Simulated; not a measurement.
Start of a relaxation of TiS2 on TiS2 on TiS2 (TiS2 octahedral (1T); facing atoms over hollows or bridges):

```yaml
crystal:
  lattice:
    - [3.37198, 0.00000, 0.00000]
    - [-1.68599, 2.92022, 0.00000]
    - [0.00000, 0.00000, 32.78000]
  atoms:
    - { symbol: S, position: [0.66667, 0.33333, 0.27456] }
    - { symbol: Ti, position: [0.00000, 0.00000, 0.31818] }
    - { symbol: S, position: [0.33333, 0.66667, 0.36181] }
    - { symbol: S, position: [0.66667, 0.33333, 0.45638] }
    - { symbol: Ti, position: [0.00000, 0.00000, 0.50000] }
    - { symbol: S, position: [0.33333, 0.66667, 0.54362] }
    - { symbol: S, position: [0.66667, 0.33333, 0.63819] }
    - { symbol: Ti, position: [0.00000, 0.00000, 0.68182] }
    - { symbol: S, position: [0.33333, 0.66667, 0.72544] }
```

Calculation: PBE+D3(BJ) (plane waves to 420 eV, PAW). No spin–orbit coupling; the runs are not spin-polarised. Its k-point mesh 15×15×1, Fermi–Dirac width 0.05 eV. A dipole correction is on.

Held fixed: the whole cell; free forces relaxed under 0.012 eV/Å.

**Question.** What does it relax into, and how much energy is released?

**Answer.** The energy falls by 0.068 eV, and the end has space group P-3m1, which the start had and the run cannot lower; the largest move of an atom within the cell is 0.409 Å (Ti8).

```yaml
crystal:
  lattice:
    - [3.37198, 0.00000, 0.00000]
    - [-1.68599, 2.92022, 0.00000]
    - [0.00000, 0.00000, 32.78000]
  atoms:
    - { symbol: S, position: [0.66667, 0.33333, 0.28692] }
    - { symbol: Ti, position: [0.00000, 0.00000, 0.33065] }
    - { symbol: S, position: [0.33333, 0.66667, 0.37402] }
    - { symbol: S, position: [0.66667, 0.33333, 0.45655] }
    - { symbol: Ti, position: [0.00000, 0.00000, 0.50000] }
    - { symbol: S, position: [0.33333, 0.66667, 0.54345] }
    - { symbol: S, position: [0.66667, 0.33333, 0.62598] }
    - { symbol: Ti, position: [0.00000, 0.00000, 0.66935] }
    - { symbol: S, position: [0.33333, 0.66667, 0.71308] }
```
